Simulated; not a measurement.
What pressure 30 GPa does to SnSe

The reference is SnSe in the GeS type structure (space group Pnma, No. 62; a = 11.230 Å, b = 4.112 Å, c = 4.236 Å).

Modification: a hydrostatic pressure of 30 GPa.

All numbers come from Kohn–Sham DFT with the PBEsol-D3(BJ) functional, run with PAW and 420 eV plane waves, no spin-orbit coupling, earlier PAW set. Γ-centred 3×8×8 mesh, Fermi–Dirac width 0.05 eV.

The volume per atom drops by 6.09 Å³ (24.45 Å³ → 18.36 Å³) and the density rises by 2.23 g/cm³ (6.71 g/cm³ → 8.94 g/cm³). The enthalpy H = E + PV relative to the base's energy amounts to +3.86 eV/atom and the band gap becomes zero (base: 0.21 eV).

A case with no gap was solved on a k-mesh chosen for an insulator, which is coarse for it. Load acts through the strain it causes; cell and atoms are relaxed under it. Whether these cells are dynamically stable was not tested. No other phases were tried under pressure. All final runs are without spin polarisation. Along this pressure series the structure jumps between pressure 1.8 GPa and pressure 4.2 GPa; cells beyond that are another form of it. The program warned that a D3 coordination switch lies within reach, so dispersion energies are less smooth here. A zero or small gap of SnSe can be the functional's error rather than a property of the material.
